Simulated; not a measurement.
Consider this model of liquid or glassy (it is in mid-quench) Ti₁₀Si₁₂O₄₄. The frame is taken from the quench, at a set temperature of 2175 K (mean kinetic temperature of the ramp that ends there 2205 K), run with the CHGNet potential and a short-range wall. O atoms were pushed apart under 1.9 Å during the dynamics, to hinder bonds among them. The volume is set by the preparation, not predicted. It is a model cell: composition and starting density were chosen by hand, and all elements were melted together. The stretch lasted under a few ps.

```
Ti5O22Si6
1.0
    9.58455     0.00000     0.00000
    0.00000     9.58455     0.00000
    0.00000     0.00000     9.58455
Ti Si O
10 12 44
Direct
  0.05612   0.04893   0.50275
  0.28366   0.68208   0.07178
  0.96901   0.79144   0.10232
  0.31838   0.86443   0.79742
  0.80565   0.04308   0.81126
  0.39996   0.50478   0.58072
  0.49159   0.80567   0.48239
  0.64526   0.47212   0.33177
  0.89640   0.21910   0.24712
  0.45145   0.33707   0.06399
  0.66692   0.03981   0.11309
  0.01221   0.29894   0.90254
  0.98677   0.83097   0.76271
  0.74074   0.00297   0.50811
  0.58241   0.51930   0.85822
  0.50051   0.11081   0.34275
  0.22801   0.26678   0.30213
  0.15554   0.77379   0.36874
  0.67114   0.70815   0.12236
  0.87887   0.51374   0.73446
  0.27520   0.20532   0.73105
  0.08898   0.50230   0.51544
  0.34642   0.05997   0.78163
  0.95153   0.25584   0.06220
  0.91886   0.20920   0.80038
  0.04590   0.83909   0.26066
  0.19092   0.27420   0.85901
  0.98238   0.46616   0.85140
  0.90434   0.69419   0.73645
  0.08380   0.64552   0.43059
  0.35914   0.18893   0.38738
  0.81946   0.37426   0.30125
  0.28603   0.75740   0.25282
  0.49529   0.57636   0.72123
  0.18388   0.39351   0.40137
  0.64430   0.14136   0.42923
  0.94333   0.91505   0.91207
  0.72590   0.46654   0.79561
  0.95219   0.95321   0.64994
  0.09278   0.13475   0.29775
  0.44728   0.81660   0.66448
  0.38095   0.30995   0.65573
  0.66667   0.87408   0.11740
  0.43936   0.95971   0.41760
  0.67824   0.03410   0.66555
  0.66956   0.86295   0.43637
  0.89073   0.07164   0.43296
  0.51501   0.09698   0.16959
  0.35778   0.64025   0.46587
  0.10323   0.72575   0.99854
  0.19282   0.53329   0.64516
  0.39655   0.50982   0.07836
  0.72039   0.09567   0.95175
  0.15891   0.88396   0.48522
  0.54823   0.44348   0.49087
  0.54853   0.35879   0.89394
  0.16191   0.77189   0.75290
  0.58101   0.63153   0.99720
  0.36412   0.81887   0.97145
  0.27457   0.27609   0.13741
  0.83126   0.67044   0.09330
  0.91433   0.48246   0.56016
  0.76616   0.09869   0.21575
  0.56859   0.34742   0.21922
  0.65189   0.65683   0.27532
  0.16714   0.15219   0.60473
```

The numbers are results of PBE, scalar-relativistic without spin-orbit coupling (plane waves to 420 eV, PAW), not measurements. Sampling: the zone centre alone; Fermi-Dirac width 0.1 eV; no spin polarisation.

What static pressure (without the ions' kinetic part) does the frame have on this sampling and cutoff?

5.74 GPa

Give the DFT forces beside those of the CHGNet potential, and the mean absolute difference of the components.


```json
[
 {"atom": "Ti1", "Fx": "5.26", "Fy": "-1.53", "Fz": "-0.13", "Fx CHGNet": "4.40", "Fy CHGNet": "-1.29", "Fz CHGNet": "-0.31"},
 {"atom": "Ti2", "Fx": "0.79", "Fy": "0.66", "Fz": "1.21", "Fx CHGNet": "0.85", "Fy CHGNet": "0.01", "Fz CHGNet": "1.33"},
 {"atom": "Ti3", "Fx": "0.01", "Fy": "1.69", "Fz": "-2.55", "Fx CHGNet": "0.21", "Fy CHGNet": "1.67", "Fz CHGNet": "-2.52"},
 {"atom": "Ti4", "Fx": "1.22", "Fy": "2.22", "Fz": "-3.04", "Fx CHGNet": "0.94", "Fy CHGNet": "1.84", "Fz CHGNet": "-2.63"},
 {"atom": "Ti5", "Fx": "3.34", "Fy": "2.04", "Fz": "-3.24", "Fx CHGNet": "3.63", "Fy CHGNet": "1.12", "Fz CHGNet": "-3.41"},
 {"atom": "Ti6", "Fx": "-3.53", "Fy": "-2.64", "Fz": "2.75", "Fx CHGNet": "-2.93", "Fy CHGNet": "-2.09", "Fz CHGNet": "2.39"},
 {"atom": "Ti7", "Fx": "-1.17", "Fy": "-2.79", "Fz": "1.25", "Fx CHGNet": "-1.27", "Fy CHGNet": "-2.87", "Fz CHGNet": "1.15"},
 {"atom": "Ti8", "Fx": "0.62", "Fy": "-2.14", "Fz": "1.62", "Fx CHGNet": "0.73", "Fy CHGNet": "-1.74", "Fz CHGNet": "1.37"},
 {"atom": "Ti9", "Fx": "3.49", "Fy": "0.85", "Fz": "-0.26", "Fx CHGNet": "3.38", "Fy CHGNet": "0.28", "Fz CHGNet": "-0.21"},
 {"atom": "Ti10", "Fx": "-1.10", "Fy": "-0.12", "Fz": "0.69", "Fx CHGNet": "-0.75", "Fy CHGNet": "-0.43", "Fz CHGNet": "0.38"},
 {"atom": "Si11", "Fx": "-3.59", "Fy": "-0.94", "Fz": "-4.53", "Fx CHGNet": "-3.57", "Fy CHGNet": "-1.04", "Fz CHGNet": "-4.72"},
 {"atom": "Si12", "Fx": "2.10", "Fy": "0.90", "Fz": "0.63", "Fx CHGNet": "2.21", "Fy CHGNet": "0.90", "Fz CHGNet": "0.89"},
 {"atom": "Si13", "Fx": "4.48", "Fy": "-1.20", "Fz": "0.42", "Fx CHGNet": "4.08", "Fy CHGNet": "-0.66", "Fz CHGNet": "0.74"},
 {"atom": "Si14", "Fx": "-2.12", "Fy": "2.54", "Fz": "-2.28", "Fx CHGNet": "-2.09", "Fy CHGNet": "2.55", "Fz CHGNet": "-2.37"},
 {"atom": "Si15", "Fx": "-1.02", "Fy": "0.73", "Fz": "-0.69", "Fx CHGNet": "-1.14", "Fy CHGNet": "0.73", "Fz CHGNet": "-0.46"},
 {"atom": "Si16", "Fx": "-0.90", "Fy": "-0.61", "Fz": "2.32", "Fx CHGNet": "-0.75", "Fy CHGNet": "-0.64", "Fz CHGNet": "2.14"},
 {"atom": "Si17", "Fx": "0.16", "Fy": "-3.62", "Fz": "-0.58", "Fx CHGNet": "-0.08", "Fy CHGNet": "-3.53", "Fz CHGNet": "-0.54"},
 {"atom": "Si18", "Fx": "2.77", "Fy": "-0.40", "Fz": "-1.83", "Fx CHGNet": "2.76", "Fy CHGNet": "-0.04", "Fz CHGNet": "-1.80"},
 {"atom": "Si19", "Fx": "-0.27", "Fy": "-0.88", "Fz": "-2.70", "Fx CHGNet": "-0.55", "Fy CHGNet": "-0.58", "Fz CHGNet": "-2.67"},
 {"atom": "Si20", "Fx": "-0.69", "Fy": "2.47", "Fz": "-1.98", "Fx CHGNet": "-1.20", "Fy CHGNet": "2.76", "Fz CHGNet": "-2.04"},
 {"atom": "Si21", "Fx": "0.91", "Fy": "0.42", "Fz": "-1.77", "Fx CHGNet": "0.62", "Fy CHGNet": "-0.15", "Fz CHGNet": "-1.17"},
 {"atom": "Si22", "Fx": "1.16", "Fy": "-0.10", "Fz": "1.23", "Fx CHGNet": "0.75", "Fy CHGNet": "-0.26", "Fz CHGNet": "0.25"},
 {"atom": "O23", "Fx": "-0.45", "Fy": "-1.63", "Fz": "0.94", "Fx CHGNet": "-0.49", "Fy CHGNet": "-1.37", "Fz CHGNet": "0.63"},
 {"atom": "O24", "Fx": "1.15", "Fy": "0.88", "Fz": "-0.44", "Fx CHGNet": "1.15", "Fy CHGNet": "0.88", "Fz CHGNet": "-0.64"},
 {"atom": "O25", "Fx": "-1.66", "Fy": "-2.51", "Fz": "-1.58", "Fx CHGNet": "-1.66", "Fy CHGNet": "-2.45", "Fz CHGNet": "-1.65"},
 {"atom": "O26", "Fx": "-2.39", "Fy": "0.95", "Fz": "-1.32", "Fx CHGNet": "-2.22", "Fy CHGNet": "0.85", "Fz CHGNet": "-1.02"},
 {"atom": "O27", "Fx": "-3.33", "Fy": "0.63", "Fz": "1.94", "Fx CHGNet": "-3.37", "Fy CHGNet": "0.70", "Fz CHGNet": "1.72"},
 {"atom": "O28", "Fx": "2.00", "Fy": "-2.33", "Fz": "2.23", "Fx CHGNet": "2.16", "Fy CHGNet": "-2.32", "Fz CHGNet": "2.07"},
 {"atom": "O29", "Fx": "-2.37", "Fy": "-2.70", "Fz": "-0.20", "Fx CHGNet": "-2.37", "Fy CHGNet": "-3.11", "Fz CHGNet": "-0.26"},
 {"atom": "O30", "Fx": "-2.30", "Fy": "-2.49", "Fz": "-0.58", "Fx CHGNet": "-2.24", "Fy CHGNet": "-2.64", "Fz CHGNet": "-0.40"},
 {"atom": "O31", "Fx": "-0.71", "Fy": "1.74", "Fz": "-1.22", "Fx CHGNet": "-0.63", "Fy CHGNet": "1.88", "Fz CHGNet": "-1.27"},
 {"atom": "O32", "Fx": "0.06", "Fy": "1.00", "Fz": "0.70", "Fx CHGNet": "-0.39", "Fy CHGNet": "1.40", "Fz CHGNet": "0.82"},
 {"atom": "O33", "Fx": "-0.02", "Fy": "-0.97", "Fz": "-2.07", "Fx CHGNet": "-0.10", "Fy CHGNet": "-0.78", "Fz CHGNet": "-1.95"},
 {"atom": "O34", "Fx": "0.94", "Fy": "0.65", "Fz": "3.26", "Fx CHGNet": "0.89", "Fy CHGNet": "0.86", "Fz CHGNet": "3.16"},
 {"atom": "O35", "Fx": "-1.91", "Fy": "1.23", "Fz": "0.56", "Fx CHGNet": "-1.98", "Fy CHGNet": "1.32", "Fz CHGNet": "0.96"},
 {"atom": "O36", "Fx": "-0.84", "Fy": "-1.06", "Fz": "0.20", "Fx CHGNet": "-0.73", "Fy CHGNet": "-0.76", "Fz CHGNet": "0.00"},
 {"atom": "O37", "Fx": "-0.91", "Fy": "-0.41", "Fz": "-0.33", "Fx CHGNet": "-0.67", "Fy CHGNet": "-0.45", "Fz CHGNet": "-0.33"},
 {"atom": "O38", "Fx": "3.86", "Fy": "1.60", "Fz": "-2.08", "Fx CHGNet": "4.40", "Fy CHGNet": "1.87", "Fz CHGNet": "-2.20"},
 {"atom": "O39", "Fx": "-1.21", "Fy": "-0.38", "Fz": "0.95", "Fx CHGNet": "-1.09", "Fy CHGNet": "-0.23", "Fz CHGNet": "0.62"},
 {"atom": "O40", "Fx": "0.69", "Fy": "2.79", "Fz": "1.07", "Fx CHGNet": "0.93", "Fy CHGNet": "2.64", "Fz CHGNet": "1.02"},
 {"atom": "O41", "Fx": "0.13", "Fy": "0.95", "Fz": "0.40", "Fx CHGNet": "0.10", "Fy CHGNet": "0.80", "Fz CHGNet": "0.35"},
 {"atom": "O42", "Fx": "-0.29", "Fy": "0.47", "Fz": "0.25", "Fx CHGNet": "-0.41", "Fy CHGNet": "0.50", "Fz CHGNet": "0.14"},
 {"atom": "O43", "Fx": "-0.33", "Fy": "0.38", "Fz": "-0.63", "Fx CHGNet": "-0.47", "Fy CHGNet": "0.50", "Fz CHGNet": "-0.74"},
 {"atom": "O44", "Fx": "-0.95", "Fy": "1.98", "Fz": "-2.02", "Fx CHGNet": "-0.87", "Fy CHGNet": "1.79", "Fz CHGNet": "-1.88"},
 {"atom": "O45", "Fx": "1.70", "Fy": "-0.64", "Fz": "0.57", "Fx CHGNet": "1.64", "Fy CHGNet": "-0.74", "Fz CHGNet": "0.40"},
 {"atom": "O46", "Fx": "3.13", "Fy": "0.44", "Fz": "1.55", "Fx CHGNet": "3.26", "Fy CHGNet": "0.50", "Fz CHGNet": "1.42"},
 {"atom": "O47", "Fx": "-4.71", "Fy": "-0.01", "Fz": "0.19", "Fx CHGNet": "-4.24", "Fy CHGNet": "-0.38", "Fz CHGNet": "0.58"},
 {"atom": "O48", "Fx": "-0.26", "Fy": "-0.58", "Fz": "-0.79", "Fx CHGNet": "-0.63", "Fy CHGNet": "-0.61", "Fz CHGNet": "-0.71"},
 {"atom": "O49", "Fx": "1.38", "Fy": "2.82", "Fz": "-1.45", "Fx CHGNet": "1.32", "Fy CHGNet": "2.62", "Fz CHGNet": "-1.54"},
 {"atom": "O50", "Fx": "1.38", "Fy": "-1.88", "Fz": "1.73", "Fx CHGNet": "1.39", "Fy CHGNet": "-1.70", "Fz CHGNet": "1.31"},
 {"atom": "O51", "Fx": "-0.56", "Fy": "-1.89", "Fz": "-1.00", "Fx CHGNet": "-0.37", "Fy CHGNet": "-2.02", "Fz CHGNet": "-0.33"},
 {"atom": "O52", "Fx": "-2.68", "Fy": "1.57", "Fz": "0.02", "Fx CHGNet": "-2.71", "Fy CHGNet": "1.89", "Fz CHGNet": "0.08"},
 {"atom": "O53", "Fx": "-3.72", "Fy": "-0.17", "Fz": "4.75", "Fx CHGNet": "-3.85", "Fy CHGNet": "0.12", "Fz CHGNet": "5.07"},
 {"atom": "O54", "Fx": "0.61", "Fy": "3.34", "Fz": "2.04", "Fx CHGNet": "0.61", "Fy CHGNet": "3.22", "Fz CHGNet": "2.01"},
 {"atom": "O55", "Fx": "3.51", "Fy": "-0.45", "Fz": "-3.07", "Fx CHGNet": "3.14", "Fy CHGNet": "-0.46", "Fz CHGNet": "-2.86"},
 {"atom": "O56", "Fx": "-2.50", "Fy": "-1.33", "Fz": "2.83", "Fx CHGNet": "-2.96", "Fy CHGNet": "-1.37", "Fz CHGNet": "2.91"},
 {"atom": "O57", "Fx": "-2.44", "Fy": "2.52", "Fz": "0.35", "Fx CHGNet": "-2.37", "Fy CHGNet": "2.40", "Fz CHGNet": "0.18"},
 {"atom": "O58", "Fx": "1.76", "Fy": "0.42", "Fz": "-1.32", "Fx CHGNet": "1.54", "Fy CHGNet": "0.14", "Fz CHGNet": "-1.51"},
 {"atom": "O59", "Fx": "0.41", "Fy": "-1.11", "Fz": "1.75", "Fx CHGNet": "0.53", "Fy CHGNet": "-0.76", "Fz CHGNet": "1.74"},
 {"atom": "O60", "Fx": "0.08", "Fy": "0.32", "Fz": "0.80", "Fx CHGNet": "0.15", "Fy CHGNet": "0.31", "Fz CHGNet": "0.81"},
 {"atom": "O61", "Fx": "1.18", "Fy": "-1.05", "Fz": "-0.41", "Fx CHGNet": "1.31", "Fy CHGNet": "-1.17", "Fz CHGNet": "-0.44"},
 {"atom": "O62", "Fx": "1.17", "Fy": "-0.64", "Fz": "1.76", "Fx CHGNet": "1.59", "Fy CHGNet": "-0.73", "Fz CHGNet": "1.88"},
 {"atom": "O63", "Fx": "2.98", "Fy": "0.10", "Fz": "1.72", "Fx CHGNet": "3.26", "Fy CHGNet": "0.52", "Fz CHGNet": "1.97"},
 {"atom": "O64", "Fx": "-0.70", "Fy": "0.46", "Fz": "-0.88", "Fx CHGNet": "-0.56", "Fy CHGNet": "0.37", "Fz CHGNet": "-0.63"},
 {"atom": "O65", "Fx": "-1.79", "Fy": "-1.12", "Fz": "1.90", "Fx CHGNet": "-1.71", "Fy CHGNet": "-1.38", "Fz CHGNet": "2.20"},
 {"atom": "O66", "Fx": "-0.97", "Fy": "0.56", "Fz": "0.35", "Fx CHGNet": "-0.53", "Fy CHGNet": "0.81", "Fz CHGNet": "0.52"}
]
```
(forces in eV/Å)
Mean absolute difference 0.197 eV/Å against an r.m.s. DFT component of 1.82 eV/Å.
